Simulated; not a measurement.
Refining one setting for a (110) slab of Hf (cut from a parent of space group no. 194; 20 atoms in the cell)

```yaml
crystal:
  lattice:
    - [5.37718, 0.00000, 0.00000]
    - [0.00000, 9.98880, 0.00000]
    - [0.00000, 0.00000, 20.36440]
  atoms:
    - { symbol: Hf, position: [0.91667, 0.00000, 0.34374] }
    - { symbol: Hf, position: [0.91667, 0.50000, 0.34374] }
    - { symbol: Hf, position: [0.25000, 0.75000, 0.34374] }
    - { symbol: Hf, position: [0.58333, 0.25000, 0.34374] }
    - { symbol: Hf, position: [0.41667, 0.00000, 0.42187] }
    - { symbol: Hf, position: [0.41667, 0.50000, 0.42187] }
    - { symbol: Hf, position: [0.75000, 0.75000, 0.42187] }
    - { symbol: Hf, position: [0.08333, 0.25000, 0.42187] }
    - { symbol: Hf, position: [0.91667, 0.00000, 0.50000] }
    - { symbol: Hf, position: [0.91667, 0.50000, 0.50000] }
    - { symbol: Hf, position: [0.25000, 0.75000, 0.50000] }
    - { symbol: Hf, position: [0.58333, 0.25000, 0.50000] }
    - { symbol: Hf, position: [0.41667, 0.00000, 0.57813] }
    - { symbol: Hf, position: [0.41667, 0.50000, 0.57813] }
    - { symbol: Hf, position: [0.75000, 0.75000, 0.57813] }
    - { symbol: Hf, position: [0.08333, 0.25000, 0.57813] }
    - { symbol: Hf, position: [0.91667, 0.00000, 0.65626] }
    - { symbol: Hf, position: [0.91667, 0.50000, 0.65626] }
    - { symbol: Hf, position: [0.25000, 0.75000, 0.65626] }
    - { symbol: Hf, position: [0.58333, 0.25000, 0.65626] }
```

Method of the run: LDA (PW92), PAW files made with PBE (plane waves).

The starting cell was generated: these elements placed on a structure prototype, without a prior relaxation; it need not be a known phase or ordering of this composition. The slab is cut from that crystal, and its faces are unrelaxed. Its lattice was rescaled in the plane by a random factor within 2.5 % of one. In the base run, forces exceed 1 eV/Å.

Held fixed: kpoints.mp_grid.grid = 5 3 1; hamiltonian.xc = lda; hamiltonian.pseudopotentials = {kind: paw} (the program's default PAW files); scf.occupations.method = gaussian; scf.occupations.width = 0.1 eV.

ΔF is the free energy per atom less that of the last row (545 eV).

The series runs over basis.ecutwfc = 170 eV; 210 eV; 250 eV; 295 eV; 335 eV; 380 eV; 420 eV; 485 eV; 545 eV.

Question: From which setting on does the largest force stay within 0.005 eV/Å of the last one?

Answer: From basis.ecutwfc = 295 eV on; the one before it is off by 0.016 eV/Å. The value it settles on is 1.326 eV/Å at this level of theory and with the other settings as held.

Question: From which setting on does the energy stay within 1 meV/atom of the last one?

Answer: From basis.ecutwfc = 420 eV on; the one before it is off by 1.5 meV/atom.

```json
[
 {"basis.ecutwfc": "170 eV", "ΔF (meV/atom)": "12464.3", "largest force (eV/Å)": "1.565", "plane waves": "5505", "iterations": "10"},
 {"basis.ecutwfc": "210 eV", "ΔF (meV/atom)": "3150.3", "largest force (eV/Å)": "1.452", "plane waves": "7583", "iterations": "10"},
 {"basis.ecutwfc": "250 eV", "ΔF (meV/atom)": "807.9", "largest force (eV/Å)": "1.342", "plane waves": "9789", "iterations": "10"},
 {"basis.ecutwfc": "295 eV", "ΔF (meV/atom)": "96.4", "largest force (eV/Å)": "1.327", "plane waves": "12585", "iterations": "12"},
 {"basis.ecutwfc": "335 eV", "ΔF (meV/atom)": "8.7", "largest force (eV/Å)": "1.323", "plane waves": "15189", "iterations": "12"},
 {"basis.ecutwfc": "380 eV", "ΔF (meV/atom)": "1.54", "largest force (eV/Å)": "1.326", "plane waves": "18371", "iterations": "12"},
 {"basis.ecutwfc": "420 eV", "ΔF (meV/atom)": "0.76", "largest force (eV/Å)": "1.326", "plane waves": "21297", "iterations": "14"},
 {"basis.ecutwfc": "485 eV", "ΔF (meV/atom)": "0.16", "largest force (eV/Å)": "1.326", "plane waves": "26557", "iterations": "12"},
 {"basis.ecutwfc": "545 eV", "ΔF (meV/atom)": "0.00", "largest force (eV/Å)": "1.326", "plane waves": "31567", "iterations": "12"}
]
```

Left out of this page: 3 runs of the series stopped by limits of time or memory.

Keys are those of the program.
